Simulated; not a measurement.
Ta2N, element substitutions

Start from Ta2N in the anti-CdI2 type structure (space group P-3m1, No. 164; a = 3.067 Å, c = 4.884 Å).

Each row replaces one element on all its sites; cell and atoms are relaxed.

The values are results of DFT with r2SCAN+rVV10, PAW potentials and a 500 eV plane-wave cutoff, scalar-relativistic without spin-orbit coupling, not measurements.

```tsv
case	density	shortest interatomic distance
base	15.69 g/cm³	2.171 Å
Ta → Lu	10.89 g/cm³	2.350 Å
N → O	15.66 g/cm³	2.266 Å
N → C	15.10 g/cm³	2.186 Å
Ta → Cd	(withheld)	(withheld)
```

Question: What belongs in the blanks?

Answer: 
- Ta → Cd, density: 8.18 g/cm³
- Ta → Cd, shortest interatomic distance: 2.332 Å

The magnetic state is the one reached from the starting moments; the real material's order can differ, and small cells can't hold many antiferromagnetic ones. Whether these cells are dynamically stable was not tested. As relaxed here, Ta2O and Cd2N are hypothetical phases, not in the database extracts checked. No Hubbard U is applied, and correlation can decide whether such a compound is a metal. Spin-polarised in the final run: Lu2N; the other runs are not. An odd electron count without spin: Ta2N and Cd2N. Ta2O changed shape or symmetry markedly on relaxing and may have left the parent's structure type.
